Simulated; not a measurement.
Unnamed-code run on a (100) slab of CdS (cut from a parent of space group no. 186; 12 atoms in the cell): self-consistent single point

Method: PBE, PAW files (plane waves; the unnamed code).

The input file:

Unnamed-code input:
```yaml
crystal:
  lattice:
    - [4.15591700, 0.00000000, 0.00000000]
    - [0.00000000, 6.75860300, 0.00000000]
    - [0.00000000, 0.00000000, 19.62750000]
  atoms:
    - { symbol: Cd, position: [0.25000000, 0.50022000, 0.25474500] }
    - { symbol: Cd, position: [0.25000000, 0.00022000, 0.37737400] }
    - { symbol: Cd, position: [0.75000000, 0.50022000, 0.43868600] }
    - { symbol: Cd, position: [0.75000000, 0.00022000, 0.56131400] }
    - { symbol: Cd, position: [0.25000000, 0.50022000, 0.62263200] }
    - { symbol: Cd, position: [0.25000000, 0.00022000, 0.74525500] }
    - { symbol: S, position: [0.25000000, 0.87678000, 0.25474500] }
    - { symbol: S, position: [0.25000000, 0.37678000, 0.37737400] }
    - { symbol: S, position: [0.75000000, 0.87678000, 0.43868600] }
    - { symbol: S, position: [0.75000000, 0.37678000, 0.56131400] }
    - { symbol: S, position: [0.25000000, 0.87678000, 0.62263200] }
    - { symbol: S, position: [0.25000000, 0.37678000, 0.74525500] }
basis:
  ecutwfc: 420.0 eV
kpoints:
  mp_grid: { grid: [6, 4, 1] }
hamiltonian:
  xc: pbe
  pseudopotentials: { paw: { folder: ./paw }, kind: paw }
scf:
  occupations: { method: fermi_dirac, width: 0.1 eV }
output:
  forces: true
  eigenvalues: true
  stress: true
```

The program printed (abridged):

```
WARN the atoms were moved onto the symmetric positions of the space group found under crystal.symmetry.tolerance 1.0e-5 (fractional …
WARN dft: RAYON_NUM_THREADS=1 ignored (pool sized by the plan → 1); use --threads N
Pseudopotentials: kind: paw
Pseudopotential: Cd, paw, valence charge 20
Pseudopotential: S, paw, valence charge 6
Crystal: 12 atoms, lattice volume = 551.301 Å³
Basis set: ecut = 420 eV, 10763 PW (Γ), exchange–correlation on 60×96×270 points (8 copies of the dense FFT grid, shifted against one another)
Bands: 94, of which v1, the nominal top of the filled ones, is band 78 counted from 1 (77 counted from 0)
Symmetry: 4 space group operations
Space group: Pmc21 (ITA 26), of the structure as read, at distance tolerance 8.2e-5 Å
k-points: 12 of 24 (time reversal used)
Initial density: superposition of atomic densities (neutral atoms: chi_scale 0, normalization atom)
Initial wavefunctions: pseudopotential atomic-orbital guess
Eigensolver: davidson
Functional: x = pbe(κ = 0.804, μ = 0.2195149727645171), c = pbe(β = 0.06672455060314922)
SCF iter   1: F=—  HF=-54948.351133 eV  |F-HF|=—  |Δ(HF+E_count)|=         —  Δρ=3.47e-2  dr2=1.94e1  ethr=3.10e-3  ⟨swp⟩=8.9  Hψ=5157  notcnv=0  defer=22
all-band conjugate gradients solve this SCF's bands
preconditioner: auto → Resta (q_TF=auto, 2.211 Å⁻¹)
SCF iter   2: F=—  HF=-54942.878042 eV  |F-HF|=—  |Δ(HF+E_count)|=    5.47e0  Δρ=1.35e-2  dr2=1.15e0  ethr=3.10e-3  ⟨swp⟩=3.2  Hψ=2213  notcnv=0  defer=87
preconditioner: auto → LDOS
SCF iter   3: F=—  HF=-54942.673812 eV  |F-HF|=—  |Δ(HF+E_count)|=   2.04e-1  Δρ=5.21e-3  dr2=1.54e-1  ethr=7.40e-4  ⟨swp⟩=3.1  Hψ=2115  notcnv=0  defer=74
SCF iter   4: F=—  HF=-54942.662254 eV  |F-HF|=—  |Δ(HF+E_count)|=   1.16e-2  Δρ=2.49e-3  dr2=4.80e-2  ethr=9.87e-5  ⟨swp⟩=2.1  Hψ=2270  notcnv=0  defer=74
SCF iter   5: F=—  HF=-54942.656819 eV  |F-HF|=—  |Δ(HF+E_count)|=   5.44e-3  Δρ=1.04e-3  dr2=9.18e-3  ethr=3.08e-5  ⟨swp⟩=2.1  Hψ=1650  notcnv=0  defer=74
SCF iter   6: F=—  HF=-54942.655873 eV  |F-HF|=—  |Δ(HF+E_count)|=   9.46e-4  Δρ=2.99e-4  dr2=8.93e-4  ethr=5.89e-6  ⟨swp⟩=2.1  Hψ=1605  notcnv=0  defer=74
SCF iter   7: F=—  HF=-54942.655861 eV  |F-HF|=—  |Δ(HF+E_count)|=   1.17e-5  Δρ=1.20e-4  dr2=1.83e-4  ethr=5.72e-7  ⟨swp⟩=2.0  Hψ=1658  notcnv=0  defer=74
SCF iter   8: F=—  HF=-54942.655917 eV  |F-HF|=—  |Δ(HF+E_count)|=   5.58e-5  Δρ=8.54e-5  dr2=7.60e-5  ethr=1.17e-7  ⟨swp⟩=2.0  Hψ=1659  notcnv=0  defer=74
SCF iter   9: F=—  HF=-54942.656056 eV  |F-HF|=—  |Δ(HF+E_count)|=   1.39e-4  Δρ=3.99e-5  dr2=1.99e-5  ethr=4.87e-8  ⟨swp⟩=2.2  Hψ=1732  notcnv=0  defer=74
SCF iter  10: F=—  HF=-54942.656054 eV  |F-HF|=—  |Δ(HF+E_count)|=   1.87e-6  Δρ=8.22e-6  dr2=4.52e-7  ethr=1.28e-8  ⟨swp⟩=2.0  Hψ=1109  notcnv=0  defer=74
SCF iter  11: F=-54942.656055 eV  HF=-54942.656055 eV  |F-HF|=2.93e-8  |Δ(HF+E_count)|=   1.74e-7  Δρ=1.81e-6  dr2=1.82e-8  ethr=6.41e-11  ⟨swp⟩=17.2  Hψ=6363  notcnv=0
SCF 1 converged in 11 iterations: F = -54942.656055 eV  dr2 = 1.82e-8
SCF converged after 11 iterations
Free energy (F): -54942.656055 eV
Harris-Foulkes:  -54942.656055 eV  (|F-HF|=2.93e-8)
Internal energy: -54942.540464 eV  (E = F + TS)
E sigma→0 (E₀):  -54942.598259 eV
Entropy (-TS):   -0.115591 eV (-9.633 meV/atom)
Fermi energy:    1.928367 eV
--- Per-component energies (eV) ---
  E_band       = -3933.507198
  E_kinetic    = 3267.044898
  E_local      = -74187.952417  (includes V_loc(G=0)·N_el)
  E_nonlocal   = 927.208296
  E_hartree    = 35562.600611
  E_xc         = -1466.406166
  E_vxc        = -1663.528849  (∫ρ·V_xc dr)
  E_paw        = -28246.563915  (= ΣΔE_a)
  E_vpaw       = -3401.493615  (= ΣTr[D̂ρ^β])
  E_aug_tail   = 0.002112  (compensation charges beyond the density's cutoff)
  E_ewald      = 9201.526118
  E_smearing   = -0.115591  (= −TS)
  E_closure    = 0.000000  (closes the sum)
  Σ components = -54942.656055   (vs F -54942.656055, Δ=0.00e0)
--- Forces (eV/Å), atoms counted from 1 ---
  atom   1  Cd     0.00000000     1.22642020     0.62449816
  atom   2  Cd     0.00000000    -0.44550029    -0.49142518
  atom   3  Cd     0.00000000     0.12493176     0.18280676
  atom   4  Cd     0.00000000     0.12493176    -0.18280676
  atom   5  Cd     0.00000000    -0.44550029     0.49142518
  atom   6  Cd     0.00000000     1.22642020    -0.62449816
  atom   7  S     -0.00000000    -0.62036041    -0.28731537
  atom   8  S      0.00000000    -0.28601625    -0.38059194
  atom   9  S      0.00000000     0.00053828     0.36088352
  atom  10  S      0.00000000     0.00053828    -0.36088352
  atom  11  S      0.00000000    -0.28601625     0.38059194
  atom  12  S     -0.00000000    -0.62036041     0.28731537
  max |Σ_I F_I| component: 2.66e-5 eV/Å
--- Stress (GPa, compression-positive) ---
        0.864065       0.000000      -0.000000
        0.000000      -1.482223      -0.000000
       -0.000000      -0.000000      -0.107891
  P = ⅓ Tr σ = -0.2420 GPa (-2.420 kbar)
  The stress holds the Pulay correction. Without it, at fixed plane waves, as pw.x and ABINIT print it: P = -0.2568 GPa
--- Band table (eV; the first three rows and the last of 12) ---
  k-point 0: bands = ["-100.7902", "-100.7902", "-100.2469", "-100.2469", "-99.9285", "-99.9285", "-61.9042", "-61.9042", "-61.8565", "-61.8565", "-61.7856", "-61.7856", "-61.3259", "-61.3259", "-61.3107", "-61.3107", "-61.3022", "-61.3020", [...]
  k-point 1: bands = ["-100.7902", "-100.7902", "-100.2469", "-100.2469", "-99.9285", "-99.9285", "-61.9042", "-61.9042", "-61.8565", "-61.8565", "-61.7856", "-61.7856", "-61.3259", "-61.3259", "-61.3107", "-61.3107", "-61.3021", "-61.3020", [...]
  k-point 2: bands = ["-100.7902", "-100.7902", "-100.2469", "-100.2469", "-99.9285", "-99.9285", "-61.9042", "-61.9042", "-61.8565", "-61.8565", "-61.7856", "-61.7856", "-61.3259", "-61.3259", "-61.3107", "-61.3107", "-61.3021", "-61.3021", [...]
  k-point 11: bands = ["-100.7902", "-100.7902", "-100.2469", "-100.2469", "-99.9285", "-99.9285", "-61.9044", "-61.9044", "-61.8565", "-61.8565", "-61.7856", "-61.7856", "-61.3262", "-61.3262", "-61.3107", "-61.3107", "-61.3021", "-61.3021", [...]
```

The run converged in 11 iterations.

The starting cell comes from a database of computed structures (which also holds hypothetical and non-ambient phases and stackings), without a prior relaxation at this level. The slab is cut from that crystal between closely spaced layers, which leaves each face atom with only two of its four bonds. This isn't the usual termination, which breaks one bond per face atom, and the faces are unrelaxed. Its lattice was rescaled in the plane by a random factor within 2.5 % of one. Spin polarisation is off, though cut faces can carry moments; the slab shows no gap, which says nothing of the usual termination or of bulk CdS, a semiconductor. Forces in this geometry exceed 1 eV/Å.

Cost on one core of a shared machine: roughly 50 s.
